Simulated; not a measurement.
Base system: HfSi (space group Pnma, No. 62; a = 6.825 Å, b = 3.757 Å, c = 5.203 Å).

Calculations: PBEsol (PAW; 420 eV plane waves; no spin-orbit coupling), earlier PAW set.

For the base:

```
Item       Result
--------  -------
Band gap     zero
Pressure  0.0 GPa
```

Modification: every lattice vector is shortened by 2.70 %, atoms relaxed at fixed cell.

What does the calculation give for the energy relative to the base after the change?

The energy rises by 59 meV/atom.

What does the calculation give for the band gap after the change?

The band gap remains zero.

What happens to the pressure?

The pressure (mean of the normal stresses, compression positive) goes from zero to 15.5 GPa.

The cells carry an imposed strain or load. Stability against distortions was not tested. All final runs are without spin polarisation.
